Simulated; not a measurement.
# SiH3 on the 1x1 (110) surface of bcc Mo, one in a 2x2 cell, started at the site 'bridge Mo-Mo (span 3.2 Å)'

Calculation: PBE (plane waves to 420 eV, PAW).

Set-up: 20 atoms, 6.5 Å thick at the start under the adsorbate (thin: gaps and levels are the slab's own); mesh 6x6x1; 0.1 eV smearing; dipole correction on; 8 atoms held, the rest relaxed; no symmetry held; no spin, no spin-orbit, no U, no dispersion correction. At the end it is bonded to 3 Mo. In PBE this state lies 0.17 eV over the lowest of the starts that converged ('bridge Mo-Mo (span 2.7 Å)').

| Property | Value |
|---|---|
| adsorption energy against SiH4(g) − ½ H2(g) | -1.91 eV |
| work function of the top face | 4.45 eV |
| change of the work function | -0.14 eV |
| change of the step from the bottom to the top vacuum level, against the clean slab | -0.091 eV |
| energy released by relaxation | 1.28 eV |
| height of the binding atom over the mean of the host atoms within 0.3 Å of the top one | 1.888 Å |
| nearest host atoms of the binding atom | Mo at 2.52 Å, Mo at 2.55 Å, Mo at 2.57 Å |
| largest move of a host atom | 0.12 Å |
| note | in the relaxation the adsorbate left its starting site by 0.5 Å |
| cost | around 30 core-minutes (rough) |

A negative adsorption energy means that the adsorbate is more stable on the surface than in its reference.
